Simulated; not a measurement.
Start of a relaxation of Al0.875Ga0.125N (wurtzite type, (0001) cell of 16 atoms) strained to GaN (held in plane at the lattice of GaN; the alloy is one fixed pattern in a 16-atom cell, repeated, and so ordered):

```yaml
crystal:
  lattice:
    - [6.43629, 0.00000, 0.00000]
    - [-3.21814, 5.57399, 0.00000]
    - [0.00000, 0.00000, 4.96243]
  atoms:
    - { symbol: Al, position: [0.16667, 0.33333, 0.00000] }
    - { symbol: Al, position: [0.16667, 0.83333, 0.00000] }
    - { symbol: Al, position: [0.66667, 0.33333, 0.00000] }
    - { symbol: Al, position: [0.66667, 0.83333, 0.00000] }
    - { symbol: N, position: [0.16667, 0.33333, 0.37600] }
    - { symbol: N, position: [0.16667, 0.83333, 0.37600] }
    - { symbol: N, position: [0.66667, 0.33333, 0.37600] }
    - { symbol: N, position: [0.66667, 0.83333, 0.37600] }
    - { symbol: Al, position: [0.33333, 0.16667, 0.50000] }
    - { symbol: Ga, position: [0.33333, 0.66667, 0.50000] }
    - { symbol: Al, position: [0.83333, 0.16667, 0.50000] }
    - { symbol: Al, position: [0.83333, 0.66667, 0.50000] }
    - { symbol: N, position: [0.33333, 0.16667, 0.87600] }
    - { symbol: N, position: [0.33333, 0.66667, 0.87600] }
    - { symbol: N, position: [0.83333, 0.16667, 0.87600] }
    - { symbol: N, position: [0.83333, 0.66667, 0.87600] }
```

Method: PBE (plane waves to 420 eV, PAW). Spin–orbit coupling is left out. Its k-point mesh 6×6×6, Fermi–Dirac width 0.01 eV.

Held fixed: cell quantities a, b, angles; free forces relaxed under 0.015 eV/Å.

### Question
What does it relax into, and how much energy is released?

### Answer
The energy falls by 0.270 eV, and the end has space group P3m1, which the start had and the run cannot lower.

```yaml
crystal:
  lattice:
    - [6.43629, 0.00000, 0.00000]
    - [-3.21814, 5.57399, 0.00000]
    - [0.00000, 0.00000, 4.98112]
  atoms:
    - { symbol: Al, position: [0.16583, 0.33166, 0.99442] }
    - { symbol: Al, position: [0.16583, 0.83417, 0.99442] }
    - { symbol: Al, position: [0.66667, 0.33333, 0.99403] }
    - { symbol: Al, position: [0.66834, 0.83417, 0.99442] }
    - { symbol: N, position: [0.16261, 0.32522, 0.37900] }
    - { symbol: N, position: [0.16261, 0.83739, 0.37900] }
    - { symbol: N, position: [0.66667, 0.33333, 0.38099] }
    - { symbol: N, position: [0.67478, 0.83739, 0.37900] }
    - { symbol: Al, position: [0.33376, 0.16688, 0.49462] }
    - { symbol: Ga, position: [0.33333, 0.66667, 0.49477] }
    - { symbol: Al, position: [0.83312, 0.16688, 0.49462] }
    - { symbol: Al, position: [0.83312, 0.66624, 0.49462] }
    - { symbol: N, position: [0.33383, 0.16692, 0.88040] }
    - { symbol: N, position: [0.33333, 0.66667, 0.89287] }
    - { symbol: N, position: [0.83308, 0.16692, 0.88040] }
    - { symbol: N, position: [0.83308, 0.66617, 0.88040] }
```
